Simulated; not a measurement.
Consider a periodic stack without vacuum, rock-salt ScAs (0 0 1) on zinc-blende GaSb (0 0 1) (film strained to the substrate, started from cuts of the bulks and a machine-learned relaxation; slabs Ga20Sb24 and As20Sc20, which can lie off the formulas): substrate slab Ga20Sb24, film As20Sc20, surface cells [[2, 0], [2, 2]] and [[-3, -1], [-1, -2]], film strained by +1.3 and +1.3 %, outermost planes Sb/Sb and AsSc/AsSc as cut, which need not be the usual terminations and can put a slab off its formula. Its start:

```xyz
84
Lattice="8.7860 0.0000 0.0007 0.0000 8.7860 -0.0005 0.0022 1.4628 28.9819" Properties=species:S:1:pos:R:3 pbc="T T T"
Ga    -0.0062     8.7816     5.9613
Ga     4.4002     8.7844     5.9590
Ga    -0.0017     4.3890     5.9621
Ga     4.3975     4.3874     5.9540
Ga     6.6061     2.2164     2.8167
Ga     2.2026     2.1550     2.8436
Ga     6.5850     6.5411     2.8241
Ga     2.1885     6.6159     2.8380
Ga    -0.0036     8.7912    12.2098
Ga     4.3904     8.7882    12.1917
Ga     0.0003     4.3887    12.1932
Ga     4.3923     4.3903    12.2203
Ga     6.5877     2.1978     9.0818
Ga     2.1992     2.1958     9.0757
Ga     6.5895     6.5866     9.0879
Ga     2.1975     6.5883     9.0792
Ga     6.5668     2.1932    15.3251
Ga     2.2127     2.1792    15.3283
Ga     6.6156     6.5950    15.3390
Ga     2.1650     6.5831    15.3263
Sb    -0.0082     2.1865     4.4032
Sb     4.4193     2.1851     4.3946
Sb    -0.0188     6.5883     4.4047
Sb     4.4015     6.5935     4.3996
Sb     2.1293     8.7826     1.1592
Sb     6.6124     8.7684     1.2780
Sb     2.2149     4.3831     1.5003
Sb     6.6441     4.3864     1.1747
Sb     0.0014     2.1924    10.6355
Sb     4.3917     2.2034    10.6421
Sb     0.0018     6.5912    10.6421
Sb     4.3909     6.5826    10.6449
Sb     2.1983     8.7841     7.5176
Sb     6.5891     8.7833     7.5278
Sb     2.1995     4.3921     7.5162
Sb     6.5883     4.3939     7.5220
Sb    -0.0034     2.0544    16.8931
Sb     4.3995     2.2202    16.9290
Sb     0.0087     6.7531    16.9859
Sb     4.3868     6.5211    16.7126
Sb     2.2004     8.7854    13.7561
Sb     6.5781     8.7900    13.7547
Sb     2.1762     4.3733    13.7652
Sb     6.6064     4.3898    13.7652
As     8.2822     5.1993    22.2361
As     4.7649     6.9660    22.2475
As     6.5180     1.6812    22.1406
As     3.0097     3.4356    22.1913
As     1.2363     8.7111    22.1488
As     7.3559     7.8694    19.4280
As     3.8285     9.5674    19.4416
As     5.7121     4.3377    19.4571
As     2.1370     6.0390    19.4516
As     0.4046     2.5880    19.5024
As     8.2818     5.1526    27.7469
As     4.7307     7.0245    27.7160
As     6.5168     1.7115    27.6129
As     3.0570     3.4616    27.6841
As     1.1963     8.6892    27.7077
As     7.3984     7.8347    24.9686
As     3.8728     9.5977    24.9490
As     5.6485     4.3228    24.9365
As     2.1204     6.0813    24.9191
As     0.3688     2.5576    24.9903
Sc     7.4009     7.8375    22.1820
Sc     3.8735     9.5907    22.1846
Sc     5.6412     4.3212    22.1666
Sc     2.1257     6.0849    22.1733
Sc     0.3754     2.5518    22.2555
Sc     8.2789     5.2407    19.5426
Sc     4.7493     6.9220    19.5526
Sc     6.4791     1.7179    19.3725
Sc     3.1212     3.4788    19.4649
Sc     1.1745     8.6511    19.3356
Sc     7.3559     7.7881    27.7252
Sc     3.8467     9.6091    27.6973
Sc     5.6188     4.4092    27.6399
Sc     2.1420     6.0661    27.6325
Sc     0.4376     2.5326    27.7638
Sc     8.2787     5.2028    24.9962
Sc     4.7623     6.9617    25.0032
Sc     6.5153     1.6790    24.8689
Sc     3.0014     3.4412    24.9670
Sc     1.2413     8.7108    24.9523
```

The start was prepared with a machine-learned potential, and the result is one local minimum, with the in-plane cell held and forces under 0.04 eV/Å; the film can end far from its bulk form.

These are PBE (plane waves to 420 eV, PAW) values and carry that method's errors. No spin–orbit coupling; the runs are not spin-polarised. Its k-point mesh 3×3×1, Fermi–Dirac width 0.05 eV.

Task: Predict the relaxed interface.

Result: The period comes out as 28.93 Å, the heights between the nearest atoms of the two slabs at the two interfaces comes out as 2.39 and 2.39 Å and the Sb–Sc contacts across the interfaces within 1.22 times the sum of covalent radii is 8, mean 3.05 Å. The As–Sb contacts across the interfaces within 1.22 times the sum of covalent radii comes out as 4, mean 2.78 Å.
